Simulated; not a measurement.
System: corundum In₂O₃ (high-pressure phase). Method: PBEsol (PAW).

Settings: plane-wave cutoff 520 eV, 8×8×8 k mesh, Fermi–Dirac smearing 0.01 eV, scalar-relativistic PAW data made under PBE.

Cell (relaxed at this level):

```
In2O3
1.0
    2.75631     1.59136     4.84465
   -2.75631     1.59136     4.84465
    0.00000    -3.18271     4.84465
In O
4 6
Direct
  0.35745   0.35745   0.35745
  0.14255   0.14255   0.14255
  0.64255   0.64255   0.64255
  0.85745   0.85745   0.85745
  0.54581   0.95419   0.25000
  0.25000   0.54581   0.95419
  0.95419   0.25000   0.54581
  0.45419   0.04581   0.75000
  0.75000   0.45419   0.04581
  0.04581   0.75000   0.45419
```

Task: Give the computed band gap.

Result: 
band gap: 1.12 eV (on the SCF k mesh)

Spin–orbit coupling is not included.

Computed values are for the static lattice.

The program is an electronic-structure code.
